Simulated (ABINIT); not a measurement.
## ABINIT run on TiOs₃ (Pm-3m, 4 atoms in the cell): self-consistent single point

Method: LDA (PW92), norm-conserving pseudopotentials (PseudoDojo nc-sr-04 LDA standard) (plane waves; ABINIT 10.0.3).

The input file:

```
# TiOs3, PseudoDojo nc-sr-04 LDA standard
pp_dirpath "./"
pseudos "Ti.upf, Os.upf"
acell 3*1.0
rprim
         7.3166227121    0.0000000000    0.0000000000
         0.0000000000    7.3166227121    0.0000000000
         0.0000000000    0.0000000000    7.3166227121
natom 4
ntypat 2
znucl 22 76
typat 1 2 2 2
xred
         0.0000000000    0.0000000000    0.0000000000
         0.5000000000    0.5000000000    0.0000000000
         0.0000000000    0.5000000000    0.5000000000
         0.5000000000    0.0000000000    0.5000000000
ecut 42 Ha
occopt 6
tsmear 0.00999582
nband 39
kptopt 1
ngkpt 5 5 5
nshiftk 1
shiftk 0 0 0
nstep 60
toldfe 1.0e-09
prtwf 0
prtden 0
```

The program printed (abridged):

```
 Symmetries : space group Pm -3 m (#221); Bravais cP (primitive cubic)

 -outvars: echo values of preprocessed input variables --------
            acell      1.0000000000E+00  1.0000000000E+00  1.0000000000E+00 Bohr
             ecut      4.20000000E+01 Hartree
              ixc       -1012
         kptrlatt        5    0    0      0    5    0      0    0    5
          kptrlen      3.65831136E+01
            natom           4
            nband          39
            ngfft          45      45      45
             nkpt          10
            nstep          60
             nsym          48
           ntypat           2
           occopt           6
            rprim      7.3166227121E+00  0.0000000000E+00  0.0000000000E+00
                       0.0000000000E+00  7.3166227121E+00  0.0000000000E+00
                       0.0000000000E+00  0.0000000000E+00  7.3166227121E+00
          spgroup         221
           toldfe      1.00000000E-09 Hartree
           tsmear      9.99582000E-03 Hartree
            typat      1  2  2  2
             xred      0.0000000000E+00  0.0000000000E+00  0.0000000000E+00
                       5.0000000000E-01  5.0000000000E-01  0.0000000000E+00
                       0.0000000000E+00  5.0000000000E-01  5.0000000000E-01
                       5.0000000000E-01  0.0000000000E+00  5.0000000000E-01
            znucl       22.00000   76.00000

== DATASET  1 ==================================================================

 Real(R)+Recip(G) space primitive vectors, cartesian coordinates (Bohr,Bohr^-1):
 R(1)=  7.3166227  0.0000000  0.0000000  G(1)=  0.1366751  0.0000000  0.0000000
 R(2)=  0.0000000  7.3166227  0.0000000  G(2)=  0.0000000  0.1366751  0.0000000
 R(3)=  0.0000000  0.0000000  7.3166227  G(3)=  0.0000000  0.0000000  0.1366751
 Unit cell volume ucvol=  3.9168053E+02 bohr^3
 Angles (23,13,12)=  9.00000000E+01  9.00000000E+01  9.00000000E+01 degrees

 getcut: wavevector=  0.0000  0.0000  0.0000  ngfft=  45  45  45
         ecut(hartree)=     42.000   => boxcut(ratio)=   2.06135

12 -1012 2 -1 1568                            pspcod,pspxc,lmax,lloc,mmax
     nproj     2     2     2     0

12 -1012 3 -1 1312                            pspcod,pspxc,lmax,lloc,mmax
     nproj     2     2     2     2

   5.60204267E+03                                ecore*ucvol(ha*bohr**3)

_setup2: Arith. and geom. avg. npw (full set) are    5092.952    5092.931

--- !BeginCycle
solver: {iscf: 7, nstep: 60, nline: 4, wfoptalg: 0, }
tolerances: {toldfe: 1.00E-09, }
...

     iter   Etot(hartree)      deltaE(h)  residm     vres2
 ETOT  1  -362.95357786680    -3.630E+02 1.572E-01 1.415E+02
 ETOT  2  -363.16045566664    -2.069E-01 1.544E-02 1.265E+02
 ETOT  3  -363.13973552839     2.072E-02 6.919E-03 3.242E+02
 ETOT  4  -363.18891711732    -4.918E-02 2.035E-03 6.331E-01
 ETOT  5  -363.18904746320    -1.303E-04 8.112E-04 3.961E-03
 ETOT  6  -363.18904846602    -1.003E-06 8.180E-04 5.510E-05
 ETOT  7  -363.18904849459    -2.857E-08 4.329E-04 8.108E-06
 ETOT  8  -363.18904849683    -2.231E-09 4.363E-04 1.200E-07
 ETOT  9  -363.18904849691    -8.242E-11 2.365E-04 4.029E-10
 ETOT 10  -363.18904849691     4.547E-13 2.150E-04 3.396E-10

 At SCF step   10, etot is converged :
  for the second time, diff in etot=  4.547E-13 < toldfe=  1.000E-09

 Cartesian components of stress tensor (hartree/bohr^3)
  sigma(1 1)=  4.47259833E-04  sigma(3 2)=  0.00000000E+00
  sigma(2 2)=  4.47259833E-04  sigma(3 1)=  0.00000000E+00
  sigma(3 3)=  4.47259833E-04  sigma(2 1)=  0.00000000E+00

 ----iterations are completed or convergence reached----

 reduced coordinates (array xred) for    4 atoms
       0.000000000000      0.000000000000      0.000000000000
       0.500000000000      0.500000000000      0.000000000000
       0.000000000000      0.500000000000      0.500000000000
       0.500000000000      0.000000000000      0.500000000000
 cartesian forces (eV/Angstrom) at end:
    1     -0.00000000000000    -0.00000000000000    -0.00000000000000
    2     -0.00000000000000    -0.00000000000000    -0.00000000000000
    3     -0.00000000000000    -0.00000000000000    -0.00000000000000
    4     -0.00000000000000    -0.00000000000000    -0.00000000000000
 frms,max,avg= 0.0000000E+00 0.0000000E+00   0.000E+00  0.000E+00  0.000E+00 e/A
 length scales=  1.000000000000  1.000000000000  1.000000000000 bohr
              =  0.529177208590  0.529177208590  0.529177208590 angstroms
 Fermi (or HOMO) energy (hartree) =   0.57534   Average Vxc (hartree)=  -0.53630
 Eigenvalues (hartree) for nkpt=  10  k points:
 kpt#   1, nband= 39, wtk=  0.00800, kpt=  0.0000  0.0000  0.0000 (reduced coord)
  -2.58631   -2.58319   -2.58319   -1.47573   -1.10282   -1.10282   -1.10282   -1.08556
  -1.08556   -1.08556   -1.07907   -1.07907   -1.07907   -0.61551   -0.61551   -0.61551
   0.23103    0.33714    0.35985    0.35985    0.37510    0.37510    0.37510    0.51961
   0.51961    0.51961    0.61135    0.61135    0.67769    0.68628    0.68628    0.68628
   0.70137    0.70137    0.70140    0.70843    0.70881    0.73346    0.73346
      occupation numbers for kpt#   1
   2.00000    2.00000    2.00000    2.00000    2.00000    2.00000    2.00000    2.00000
   2.00000    2.00000    2.00000    2.00000    2.00000    2.00000    2.00000    2.00000
   2.00000    2.00000    2.00000    2.00000    2.00000    2.00000    2.00000    2.00000
   2.00000    2.00000   -0.00000   -0.00000    0.00000    0.00000    0.00000    0.00000
   0.00000    0.00000    0.00000    0.00000    0.00000    0.00000    0.00000
 prteigrs : prtvol=0 or 1, do not print more k-points.

--- !EnergyTerms
comment             : Components of total free energy in Hartree
kinetic             :  1.07263016436939E+02
hartree             :  4.69624362290050E+01
xc                  : -7.02588612105495E+01
Ewald energy        : -2.83835407503577E+02
psp_core            :  1.43025814594403E+01
local_psp           : -1.94270206980778E+02
non_local_psp       :  1.66474005609215E+01
internal            : -3.63189041008599E+02
'-kT*entropy'       : -7.48830896331036E-06
total_energy        : -3.63189048496908E+02
total_energy_eV     : -9.88287661239752E+03
band_energy         : -2.88558869279976E+01
...

-Cartesian components of stress tensor (GPa)         [Pressure= -1.3159E+01 GPa]
- sigma(1 1)=  1.31588364E+01  sigma(3 2)=  0.00000000E+00
- sigma(2 2)=  1.31588364E+01  sigma(3 1)=  0.00000000E+00
- sigma(3 3)=  1.31588364E+01  sigma(2 1)=  0.00000000E+00

 Calculation completed.
```

The run converged in 10 iterations.

The starting cell comes from a database of computed structures (which also holds hypothetical and non-ambient phases and stackings), without a prior relaxation at this level. Its lattice was rescaled by a random factor within 2.5 % of one. Spin polarisation is off. With a pressure of about -13 GPa the cell is away from its equilibrium volume at this level.

Cost on one core of a shared machine: roughly 90 s.
